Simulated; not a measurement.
Consider CdSe in the zinc blende structure (space group F-43m, No. 216).

```xyz
2
Lattice="0.0000 3.0980 3.0980 3.0980 0.0000 3.0980 3.0980 3.0980 0.0000" Properties=species:S:1:pos:R:3 pbc="T T T"
Se     1.5490     1.5490     1.5490
Cd     0.0000     0.0000     0.0000
```

Levels (PAW, earlier PAW set): PBE (420 eV, no spin-orbit coupling); PBEsol (420 eV, no spin-orbit coupling); r2SCAN (500 eV, no spin-orbit coupling); HSE06 (420 eV, without spin-orbit coupling); PBEsol+SOC (420 eV, with spin-orbit coupling); HSE06+SOC (420 eV, noncollinear with spin-orbit coupling).

Levels that relaxed their own cell: PBE and PBEsol.

```json
[
 {"level": "PBE", "band gap": "0.49 eV", "lattice parameter a": "6.196 Å"},
 {"level": "PBEsol", "band gap": "0.48 eV", "lattice parameter a": "6.082 Å"},
 {"level": "r2SCAN", "band gap": "1.09 eV", "lattice parameter a": "–"},
 {"level": "HSE06", "band gap": "1.55 eV", "lattice parameter a": "–"},
 {"level": "PBEsol+SOC", "band gap": "0.36 eV", "lattice parameter a": "–"},
 {"level": "HSE06+SOC", "band gap": "1.41 eV", "lattice parameter a": "–"}
]
```

Measured: band gap 1.77 eV (0 K or low temperature; as listed in arXiv:1206.3780); lattice parameter a 6.077 Å (room temperature; as listed in arXiv:1206.3780).

Computed minus measured — band gap: PBE -1.28 eV, PBEsol -1.29 eV, r2SCAN -0.68 eV, HSE06 -0.22 eV, PBEsol+SOC -1.41 eV, HSE06+SOC -0.36 eV (closest: HSE06); lattice parameter a: PBE +2.0 %, PBEsol +0.1 % (closest: PBEsol). Measured values not marked as corrected hold thermal and zero-point effects that the static-lattice runs lack. A measured gap can be an optical one, lowered by exciton binding. Levels without spin-orbit coupling miss its lowering of the gap, often about a third of the valence-band splitting.

Single points use the geometry relaxed with PBEsol. The spin-orbit shifts are approximate. No phonon test of stability was made.
